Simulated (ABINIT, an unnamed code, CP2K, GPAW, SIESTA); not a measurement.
## One structure in several programs: ZnO (P6_3mc, 4 atoms in the cell)

Band-structure calculation.

```
ZnO
1.0
    3.23735     0.00000     0.00000
   -1.61868     2.80363     0.00000
    0.00000     0.00000     5.22206
Zn O
2 2
Direct
  0.66667   0.33333   0.50059
  0.33333   0.66667   0.00059
  0.66667   0.33333   0.87972
  0.33333   0.66667   0.37972
```

Shared settings, as the unnamed code writes them: kpoints.mp_grid.grid = 6 6 4; scf.occupations.method = fermi_dirac; scf.occupations.width = 0.0007 Ry. Potentials and cutoffs stand in the table.

```
code                                                                                                                      model  gap along the path (eV)  smallest direct gap (eV)       cutoff
------  -----------------------------------------------------------------------------------------------------------------------  -----------------------  ------------------------  -----------
ABINIT                                                                                              PBE, PAW (JTH v2.0 PBE PAW)                     0.79                      0.79        60 Ry
unnamed                                                                                                          PBE, PAW files                     0.80                      0.80      default
SIESTA  GGA PBE, numerical atomic orbitals DZP, PseudoDojo PBE standard norm-conserving potentials (rewritten from UPF to PSML)                     1.17                      1.17  grid 400 Ry
GPAW                                                                               PBE, GPAW PAW datasets PBE (gpaw-data 1.0.1)                     0.79                      0.79       900 eV
CP2K                                                    PBE, GPW, DZVP-MOLOPT-PBE-GTH basis, GTH-PBE potentials (POTENTIAL_UZH)                     0.77                      0.77  grid 600 Ry
```

The spread over the programs that give each value: gap along the path within 0.40 eV; smallest direct gap within 0.40 eV.

SIESTA and CP2K use small atom-centred bases, whose incompleteness enters pressures, forces and empty levels differently from a plane-wave cutoff.

In the gap along the path, SIESTA stands apart from the plane-wave programs.

The starting cell comes from a database of computed structures (which also holds hypothetical and non-ambient phases and stackings), without a prior relaxation at this level.

Left out of this page: Quantum ESPRESSO, Elk and FLEUR (not drawn, or without a comparable value).

Keys are those of the unnamed code.
